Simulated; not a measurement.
Subject: the formation energy of CsAg (Fd-3m) from the elements. Reaction: Cs (bcc) + Ag (fcc) → CsAg (Fd-3m). The sign is products less reactants. The value is per atom of the solid.

CsAg (Fd-3m), 4 atoms in the cell; this is a structure built by hand that this text hasn't matched to a measured one, k-point mesh 10×10×10 on the run's own vectors.
```yaml
crystal:
  lattice:
    - [0.00000, 4.30529, 4.30529]
    - [4.30529, 0.00000, 4.30529]
    - [4.30529, 4.30529, 0.00000]
  atoms:
    - { symbol: Cs, position: [0.00000, 0.00000, 0.00000] }
    - { symbol: Cs, position: [0.25000, 0.25000, 0.25000] }
    - { symbol: Ag, position: [0.50000, 0.50000, 0.50000] }
    - { symbol: Ag, position: [0.75000, 0.75000, 0.75000] }
```

Cs (bcc, Im-3m), 1 atom in the cell, k-point mesh 14×14×14 on the run's own vectors. Conventional cell: a = 6.155 Å, b = 6.155 Å, c = 6.155 Å, α = 90.00°, β = 90.00°, γ = 90.00°.

Ag (fcc, Fm-3m), 1 atom in the cell, k-point mesh 26×26×26 on the run's own vectors. Conventional cell: a = 4.1479 Å, b = 4.1479 Å, c = 4.1479 Å, α = 90.00°, β = 90.00°, γ = 90.00°.

Computed with an electronic-structure code (plane waves, PAW), the program's default PAW set, cutoff 420 eV. The structures are at rest with PBE. Neutral cells; Fermi-Dirac smearing of at most 0.10 eV in the solids, energies taken to zero width. A dispersion term (D3(BJ), or D4 for r2SCAN) was computed beside these levels and is taken off wherever the name lacks it. No zero-point or thermal terms. The runs are scalar-relativistic, without spin-orbit coupling.

**Question.** Predict the value from PBE.

**Answer.** 0.16 eV/atom, for Cs (bcc) + Ag (fcc) → CsAg (Fd-3m).

The program is a quantum-chemistry and plane-wave code.
